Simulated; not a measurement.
Start of a relaxation of (MgS)1/(ZnSe)19 zinc blende (110) superlattice on GaAs (MgS held in this type, which need not be the stable form) (the substrate's cell is 0.1 % off cubic on its mesh, so the two in-plane strains differ):

```xyz
40
Lattice="4.0642 0.0000 0.0000 0.0000 5.7418 0.0000 0.0000 0.0000 40.4975" Properties=species:S:1:pos:R:3 pbc="T T T"
Mg     0.0000     0.0000     0.0000
S      2.0321     1.4354     0.0000
Zn     2.0321     2.8709     2.0141
Se     0.0000     4.3063     2.0141
Zn     0.0000     0.0000     4.0401
Se     2.0321     1.4354     4.0401
Zn     2.0321     2.8709     6.0662
Se     0.0000     4.3063     6.0662
Zn     0.0000     0.0000     8.0923
Se     2.0321     1.4354     8.0923
Zn     2.0321     2.8709    10.1184
Se     0.0000     4.3063    10.1184
Zn     0.0000     0.0000    12.1444
Se     2.0321     1.4354    12.1444
Zn     2.0321     2.8709    14.1705
Se     0.0000     4.3063    14.1705
Zn     0.0000     0.0000    16.1966
Se     2.0321     1.4354    16.1966
Zn     2.0321     2.8709    18.2227
Se     0.0000     4.3063    18.2227
Zn     0.0000     0.0000    20.2487
Se     2.0321     1.4354    20.2487
Zn     2.0321     2.8709    22.2748
Se     0.0000     4.3063    22.2748
Zn     0.0000     0.0000    24.3009
Se     2.0321     1.4354    24.3009
Zn     2.0321     2.8709    26.3270
Se     0.0000     4.3063    26.3270
Zn     0.0000     0.0000    28.3531
Se     2.0321     1.4354    28.3531
Zn     2.0321     2.8709    30.3791
Se     0.0000     4.3063    30.3791
Zn     0.0000     0.0000    32.4052
Se     2.0321     1.4354    32.4052
Zn     2.0321     2.8709    34.4313
Se     0.0000     4.3063    34.4313
Zn     0.0000     0.0000    36.4574
Se     2.0321     1.4354    36.4574
Zn     2.0321     2.8709    38.4834
Se     0.0000     4.3063    38.4834
```

These are PBE (plane waves to 420 eV, PAW) values and carry that method's errors. Spin–orbit coupling is left out. Its k-point mesh 6×4×1, Fermi–Dirac width 0.01 eV.

Held fixed: cell quantities a, b, angles; free forces relaxed under 0.02 eV/Å.

Problem. What does it relax into, and how much energy is released?

Solution. The energy falls by 0.137 eV, and the end has space group Pmm2, which the start had and the run cannot lower.

```xyz
40
Lattice="4.0642 0.0000 0.0000 0.0000 5.7418 0.0000 0.0000 0.0000 40.4481" Properties=species:S:1:pos:R:3 pbc="T T T"
Mg     0.0000     0.1616     0.0000
S      2.0321     1.5580     0.0000
Zn     2.0321     2.8714     1.9788
Se     0.0000     4.2995     2.0350
Zn     0.0000    -0.0095     4.0512
Se     2.0321     1.4280     4.0122
Zn     2.0321     2.8633     6.0445
Se     0.0000     4.2947     6.0673
Zn     0.0000    -0.0052     8.0857
Se     2.0321     1.4268     8.0737
Zn     2.0321     2.8644    10.1004
Se     0.0000     4.2963    10.1066
Zn     0.0000    -0.0059    12.1291
Se     2.0321     1.4262    12.1257
Zn     2.0321     2.8647    14.1507
Se     0.0000     4.2967    14.1524
Zn     0.0000    -0.0060    16.1761
Se     2.0321     1.4262    16.1752
Zn     2.0321     2.8648    18.1997
Se     0.0000     4.2970    18.2000
Zn     0.0000    -0.0059    20.2240
Se     2.0321     1.4262    20.2240
Zn     2.0321     2.8648    22.2484
Se     0.0000     4.2970    22.2480
Zn     0.0000    -0.0060    24.2720
Se     2.0321     1.4262    24.2729
Zn     2.0321     2.8647    26.2974
Se     0.0000     4.2967    26.2957
Zn     0.0000    -0.0059    28.3189
Se     2.0321     1.4262    28.3224
Zn     2.0321     2.8644    30.3477
Se     0.0000     4.2963    30.3415
Zn     0.0000    -0.0052    32.3624
Se     2.0321     1.4268    32.3744
Zn     2.0321     2.8633    34.4036
Se     0.0000     4.2947    34.3808
Zn     0.0000    -0.0095    36.3969
Se     2.0321     1.4280    36.4359
Zn     2.0321     2.8714    38.4693
Se     0.0000     4.2995    38.4131
```
